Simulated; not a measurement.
Defect migration in rock-salt MgO: interstitial B, charge state +3. The step: several atoms move together, B the farthest; the atom moves 2.12 Å along (0.00, 0.00, 0.50) of the unit cell; the moving atom starts with neighbours 4 Mg at 2.19; 4 O at 1.51 Å and ends with 4 Mg at 2.19; 4 O at 1.51 Å. A PBE band (plane-wave PAW, the Γ point alone, 64 host sites, 182 SCF runs with any check of the saddle's order, static, no finite-size correction) gives a forward barrier of 2.77 eV. The saddle point's order was not checked, and it lies on a symmetry element of the cell, where a band can be held. The charge state is imposed; whether it is stable for some Fermi level was not computed. Sites that were not tried may lie lower.

Single points at the band's start and saddle point can refine it. Rough cost of one point, in units of the band's mean SCF on the same machine:

```csv
Level,Cost of one point
"PBE, a 2×2×2 k-point mesh shifted by half a step",about 8
"r2SCAN at 500 eV, the Γ point alone",about 3
"HSE06, Γ point alone",about 10
```

Question: Which of these move the barrier by more than 0.1 eV, and how far does each move it?

Answer: Not one does. PBE, a 2×2×2 k-point mesh shifted by half a step: +0.01 eV; r2SCAN at 500 eV, the Γ point alone: +0.06 eV; HSE06, Γ point alone: +0.04 eV. Each functional is compared with PBE at the same k-points.

The program is a code for electronic structure.
